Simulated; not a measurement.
We look at the energy of the reaction as written. Reaction: cell B + 18 Cu (fcc) + 36 Al (fcc) → cell A. Negative: the products are lower in energy.

Cell A: a slab of Al2Cu (I4/mcm) cut along (110), 84 atoms, oblique cell of 4.88 × 4.93 Å (20.9 Å²), symmetry Cmm2 within 0.02 Å, 58.1 Å thick under 16 Å of vacuum, in-plane vectors held at the crystal's; planes from bottom to top: (Al2 | Al | Cu2 | Al) × 14; all atoms within 0.5 Å of the crystal's sites, in a cell too small to show a reconstruction; spin state with PBE: run without spin, k-point mesh 9×9×1.
```xyz
84
Lattice="4.8767 0.0000 0.0000 2.4384 4.2833 0.0000 0.0000 0.0000 74.6069" Properties=species:S:1:pos:R:3 pbc="T T T"
Al     2.4384     2.4178     8.0755
Al     4.8767     0.8820     8.0755
Al     2.4384     3.7915    10.9816
Al     4.8767     3.7915     9.3875
Al     4.8767     2.4390    12.3589
Al     2.4384     0.8608    12.3589
Al     4.8767     3.7915    15.2613
Al     2.4384     3.7915    13.7155
Al     2.4384     2.4331    16.6201
Al     4.8767     0.8667    16.6201
Al     2.4384     3.7915    19.5264
Al     4.8767     3.7915    17.9774
Al     4.8767     2.4350    20.8863
Al     2.4384     0.8648    20.8863
Al     4.8767     3.7915    23.8060
Al     2.4384     3.7915    22.2351
Al     2.4384     2.4336    25.1579
Al     4.8767     0.8662    25.1579
Al     2.4384     3.7915    28.0749
Al     4.8767     3.7915    26.5157
Al     4.8767     2.4327    29.4337
Al     2.4384     0.8671    29.4337
Al     4.8767     3.7915    32.3547
Al     2.4384     3.7915    30.7846
Al     2.4384     2.4328    33.7092
Al     4.8767     0.8670    33.7092
Al     2.4384     3.7915    36.6288
Al     4.8767     3.7915    35.0652
Al     4.8767     2.4324    37.9867
Al     2.4384     0.8674    37.9867
Al     4.8767     3.7915    40.9102
Al     2.4384     3.7915    39.3387
Al     2.4384     2.4329    42.2622
Al     4.8767     0.8668    42.2622
Al     2.4384     3.7915    45.1808
Al     4.8767     3.7915    43.6207
Al     4.8767     2.4328    46.5399
Al     2.4384     0.8669    46.5399
Al     4.8767     3.7915    49.4631
Al     2.4384     3.7915    47.8883
Al     2.4384     2.4355    50.8129
Al     4.8767     0.8643    50.8129
Al     2.4384     3.7915    53.7199
Al     4.8767     3.7915    52.1719
Al     4.8767     2.4335    55.0896
Al     2.4384     0.8662    55.0896
Al     4.8767     3.7915    57.9938
Al     2.4384     3.7915    56.4218
Al     2.4384     2.4371    59.3569
Al     4.8767     0.8627    59.3569
Al     2.4384     3.7915    62.2950
Al     4.8767     3.7915    60.6994
Al     4.8767     2.4165    63.5981
Al     2.4384     0.8833    63.5981
Al     4.8767     3.7915    66.1925
Al     2.4384     3.7915    65.0158
Cu     3.6575     1.6499    10.2427
Cu     1.2192     1.6499    10.2427
Cu     1.2192     1.6499    14.4875
Cu     3.6575     1.6499    14.4875
Cu     3.6575     1.6499    18.7477
Cu     1.2192     1.6499    18.7477
Cu     1.2192     1.6499    23.0210
Cu     3.6575     1.6499    23.0210
Cu     3.6575     1.6499    27.2950
Cu     1.2192     1.6499    27.2950
Cu     1.2192     1.6499    31.5713
Cu     3.6575     1.6499    31.5713
Cu     3.6575     1.6499    35.8476
Cu     1.2192     1.6499    35.8476
Cu     1.2192     1.6499    40.1248
Cu     3.6575     1.6499    40.1248
Cu     3.6575     1.6499    44.4009
Cu     1.2192     1.6499    44.4009
Cu     1.2192     1.6499    48.6766
Cu     3.6575     1.6499    48.6766
Cu     3.6575     1.6499    52.9517
Cu     1.2192     1.6499    52.9517
Cu     1.2192     1.6499    57.2246
Cu     3.6575     1.6499    57.2246
Cu     3.6575     1.6499    61.4819
Cu     1.2192     1.6499    61.4819
Cu     1.2192     1.6499    65.7214
Cu     3.6575     1.6499    65.7214
```

Cell B: a slab of Al2Cu (I4/mcm) cut along (110), 30 atoms, oblique cell of 4.88 × 4.93 Å (20.9 Å²), symmetry Cmm2 within 0.02 Å, 19.7 Å thick under 16 Å of vacuum, in-plane vectors held at the crystal's; planes from bottom to top: (Al2 | Al | Cu2 | Al) × 5; all atoms within 0.5 Å of the crystal's sites, in a cell too small to show a reconstruction; spin state with PBE: run without spin, k-point mesh 9×9×1.
```xyz
30
Lattice="4.8767 0.0000 0.0000 2.4384 4.2833 0.0000 0.0000 0.0000 36.0576" Properties=species:S:1:pos:R:3 pbc="T T T"
Al     2.4384     2.4121     8.0366
Al     4.8767     0.8876     8.0366
Al     2.4384     3.7915    10.9425
Al     4.8767     3.7915     9.3371
Al     4.8767     2.4362    12.3274
Al     2.4384     0.8636    12.3274
Al     4.8767     3.7915    15.2245
Al     2.4384     3.7915    13.6824
Al     2.4384     2.4341    16.5936
Al     4.8767     0.8657    16.5936
Al     2.4384     3.7915    19.4885
Al     4.8767     3.7915    17.9357
Al     4.8767     2.4408    20.8578
Al     2.4384     0.8589    20.8578
Al     4.8767     3.7915    23.7953
Al     2.4384     3.7915    22.1931
Al     2.4384     2.4146    25.0990
Al     4.8767     0.8852    25.0990
Al     2.4384     3.7915    27.6949
Al     4.8767     3.7915    26.5250
Cu     3.6575     1.6499    10.2067
Cu     1.2192     1.6499    10.2067
Cu     1.2192     1.6499    14.4587
Cu     3.6575     1.6499    14.4587
Cu     3.6575     1.6499    18.7240
Cu     1.2192     1.6499    18.7240
Cu     1.2192     1.6499    22.9784
Cu     3.6575     1.6499    22.9784
Cu     3.6575     1.6499    27.2225
Cu     1.2192     1.6499    27.2225
```

Reference: Cu (fcc, Fm-3m), 1 atom in the cell; spin state with PBE: run without spin, k-point mesh 28×28×28 on the run's own vectors. Conventional cell: a = b = c = 3.629 Å, α = β = γ = 90.00°.

Reference: Al (fcc, Fm-3m), 1 atom in the cell, k-point mesh 26×26×26 on the run's own vectors. Conventional cell: a = 4.0410 Å, b = 4.0410 Å, c = 4.0410 Å, α = 90.00°, β = 90.00°, γ = 90.00°.

All numbers come from an electronic-structure code, plane waves with PAW, its PAW set soft_1, cutoff 420 eV, 500 eV for r2SCAN. The structures are at rest with PBE, within the held lattices; other levels are single points on them. Neutral cells; Fermi-Dirac smearing of at most 0.10 eV in the solids, energies taken to zero width. The lattices are those relaxed with PBE, so at other levels the solids can be strained, which adds to the spread. Larger cells are relaxed from a start prepared with the learned potential CHGNet, on a coarser mesh till forces fall under 0.03 eV/Å, which some starts already meet. A dispersion term (D3(BJ), or D4 for r2SCAN) was computed beside these levels and is taken off wherever the name lacks it. Space groups of crystals are read within 0.01 Å. Static lattices, no vibrational contributions. Cells are local rest points, mostly with their start's symmetry. No correction for cell size.

Task: Give the value at the level r2SCAN.

Result: -8.59 eV, for cell B + 18 Cu (fcc) + 36 Al (fcc) → cell A.

Task: List the value at the remaining levels and say how far they part.

Result: 
| Method | value (eV) | less r2SCAN |
|---|---|---|
| PBE | -8.67 | -0.08 |

The levels shown span 0.08 eV, from PBE (-8.67) to r2SCAN (-8.59).
